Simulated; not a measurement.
Bader charge (e) of the atoms of the slab's upper half, from the top down, for a constructed model of the (0001) surface of hcp Mg, a pseudomorphic layer of Co in the host's stacking (bottom of the slab: a bare face, its two planes held).

Computed with PBE (plane waves to 420 eV, PAW).

Model: 7-atom slab, 15.0 Å thick at the start, 13x13x1 mesh, Fermi-Dirac 0.1 eV, dipole correction, 2 atoms held, the rest relaxed; symmetry of the start imposed; spin-polarised, ending with about 1.6 μB a cell; orders that need a larger cell were not tried, no spin-orbit, no U. It is one candidate, not shown to be the stable structure of the face.

Question: The atoms and their depths (Å) are Co7 0.00, Mg6 1.88, Mg5 4.52, Mg4 7.14. Give the Bader charge (e) of each.

Answer: Co7 -0.99, Mg6 1.13, Mg5 -0.11, Mg4 -0.03.
